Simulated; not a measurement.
Starting structure for a constructed model of the (100) surface of bcc Fe, ferromagnetic, from a spin-polarised start, a pseudomorphic layer of Ni in the host's stacking (bottom of the slab: a bare face, its two planes held).

```yaml
crystal:
  lattice:
    - [2.83070, 0.00000, 0.00000]
    - [0.00000, 2.83070, 0.00000]
    - [0.00000, 0.00000, 25.00000]
  atoms:
    - { symbol: Fe, position: [0.50000, 0.50000, 0.32282] }
    - { symbol: Fe, position: [0.00000, 0.00000, 0.37944] }
    - { symbol: Fe, position: [0.50000, 0.50000, 0.43605] }
    - { symbol: Fe, position: [0.00000, 0.00000, 0.49266] }
    - { symbol: Fe, position: [0.50000, 0.50000, 0.54928] }
    - { symbol: Fe, position: [0.00000, 0.00000, 0.60589] }
    - { symbol: Ni, position: [0.50000, 0.50000, 0.67718] }
```

Method: PBE (plane waves to 420 eV, PAW).

Slab: 7 atoms, 8.9 Å thick at the start (thin: gaps and levels are the slab's own); k 13x13x1, smearing 0.1 eV, dipole-corrected; 2 atoms held, the rest relaxed; symmetry of the start imposed; spin-polarised, no spin-orbit, no U. Held atoms (counted from 1): 1, 2.

Task: Which atoms move most when this structure relaxes, how far, and what energy is gained?

Result: the energy falls by 0.45 eV. The run ends with a moment of 15.9 μB a cell. It is one candidate, not shown to be the stable structure of the face. Moves over a fifth of the largest (Å, atoms counted from 1):

| atom | Δx | Δy | Δz |
|---|---|---|---|
| Ni7 | 0.00 | 0.00 | -0.35 |
| Fe6 | 0.00 | 0.00 | 0.11 |

Path of the relaxation:

```
step  E − E_final (eV)  largest force component (eV/Å)
----  ----------------  ------------------------------
1                0.453                           1.745
2                0.097                           0.987
3                0.018                           0.406
4                0.000                           0.050
5                0.000                           0.002
```
